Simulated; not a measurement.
# SnO2: response to strain

Base system: SnO₂ in the rutile structure (space group P4_2/mnm, No. 136; a = 4.828 Å, c = 3.238 Å). Axes: x, y, z lie along a, b, c of the conventional cell.

Strains are applied to the cell and any free atomic positions relax.

All numbers come from DFT with PBE, PAW potentials and a 420 eV plane-wave cutoff, without spin-orbit coupling, earlier PAW set.

Candidates:
(a) uniaxial strain ε_zz = +3.48 %
(b) strain tensor (xx, yy, zz, yz, xz, xy) = (+0.50, +1.55, −3.50, −0.08, +0.79, +0.36) %
(c) isotropic strain +3.67 %

Base values:

The band gap comes out as 0.68 eV.

Problem. Order them by band gap, lowest first.

Solution. (c) isotropic strain +3.67 % (zero), (a) uniaxial strain ε_zz = +3.48 % (0.21 eV), (b) strain tensor (xx, yy, zz, yz, xz, xy) = (+0.50, +1.55, −3.50, −0.08, +0.79, +0.36) % (0.99 eV)

No phonon test of stability was made. The final runs are not spin-polarised. Gaps under 0.05 eV, about the width of the smearing, are given as zero. A zero or small gap of SnO2 under uniaxial strain ε_zz = +3.48 % and SnO2 under isotropic strain +3.67 % can be the functional's error rather than a property of the material.
